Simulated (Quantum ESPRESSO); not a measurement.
# Quick settings and what they miss: AgCl (Fm-3m, 2 atoms in the cell)

Self-consistent single point.

```
AgCl
1.0
    0.00000     2.79457     2.79457
    2.79457     0.00000     2.79457
    2.79457     2.79457     0.00000
Ag Cl
1 1
Direct
  0.00000   0.00000   0.00000
  0.50000   0.50000   0.50000
```

Method: PBE, SSSP 1.1.2 efficiency (PBE) pseudopotentials (plane waves; Quantum ESPRESSO).

Base settings: ecutwfc = 60 Ry; ecutrho = 480 Ry; occupations = smearing; smearing = fd; degauss = 0.000734986 Ry; potentials = {Ag: Ag_ONCV_PBE-1.0.oncvpsp.upf, Cl: cl_pbe_v1.4.uspp.F.UPF}; K_POINTS = automatic 7 7 7 0 0 0; conv_thr = 1e-10 Ry; mixing_beta = 0.5.

Tight run (finer mesh or higher cutoff; not a proven limit): ecutwfc: 60 Ry → 84 Ry; ecutrho: 480 Ry → 672 Ry; conv_thr: 1e-10 Ry → 7.3e-11 Ry; K_POINTS: automatic 7 7 7 0 0 0 → automatic 10 10 10 0 0 0. It gave top of the valence band (on the code's own zero) 7.93 eV; gap on the k-point mesh 0.98 eV; pressure 0.46 GPa.

Quick runs, as changes from the base:
- A: the base itself
- B: ecutwfc: 60 Ry → 28 Ry; ecutrho: 480 Ry → 224 Ry; smearing: fd → cold; degauss: 0.000734986 Ry → 0.019992 Ry; pseudopotentials: {Ag: Ag_ONCV_PBE-1.0.oncvpsp.upf, Cl: cl_pbe_v1.4.uspp.F.UPF} → {Ag: ag_lda_v1.4.uspp.F.UPF, Cl: cl_lda_v1.4.uspp.F.UPF}; K_POINTS: automatic 7 7 7 0 0 0 → automatic 4 4 4 0 0 0 [LDA (PZ)]
- C: ecutwfc: 60 Ry → 42 Ry; ecutrho: 480 Ry → 336 Ry; conv_thr: 1e-10 Ry → 7.3e-05 Ry; K_POINTS: automatic 7 7 7 0 0 0 → automatic 8 8 8 0 0 0
- D: ecutwfc: 60 Ry → 30 Ry; ecutrho: 480 Ry → 240 Ry; K_POINTS: automatic 7 7 7 0 0 0 → automatic 8 8 8 1 1 1
- E: ecutwfc: 60 Ry → 48 Ry; ecutrho: 480 Ry → 384 Ry; K_POINTS: automatic 7 7 7 0 0 0 → automatic 2 2 2 0 0 0
- F: ecutwfc: 60 Ry → 36 Ry; ecutrho: 480 Ry → 288 Ry; smearing: fd → mp; degauss: 0.000734986 Ry → 0.019992 Ry; K_POINTS: automatic 7 7 7 0 0 0 → automatic 6 6 6 0 0 0

Energies are extrapolated to zero smearing width, which holds to low order in the width alone (under cold and Methfessel-Paxton smearing the free energy itself is taken).

Dashes: energy of B, another energy zero; gap of B, none found at its rough settings with wide smearing (no sign of a metal: AgCl is an insulator, in LDA too); pressure of C, not trusted under this conv_thr with d or f elements.

Gaps are read on each run's own mesh, which may miss the band edges.

† marks runs with another functional, U, potentials or spin treatment: their distance from the tight run is not a convergence error alone.

The count of work is k-points × plane waves × bands × iterations; it is no time. 

The starting cell comes from a database of computed structures (which also holds hypothetical and non-ambient phases and stackings), without a prior relaxation at this level. Its lattice was rescaled by a random factor within 2.5 % of one.

| run | energy less tight (meV/atom) | pressure less tight (GPa) | gap on the mesh less tight (eV) | count of work / tight |
|---|---|---|---|---|
| A | 0.3 | 0.00 | 0.070 | 0.26 |
| B† | – | -19.25 | – | 0.030 |
| C | 26.1 | – | -0.004 | 0.11 |
| D | 1661.0 | -70.36 | 0.229 | 0.25 |
| E | 338.8 | 5.16 | -0.086 | 0.028 |
| F | 250.2 | -15.19 | -0.009 | 0.096 |

Among the runs at the tight run's level, the energy misses run from 0.3 to 1661.0 meV/atom.

Left out of this page: 1 run of the series outside the window shown, repeating another row's setting, or not comparable.
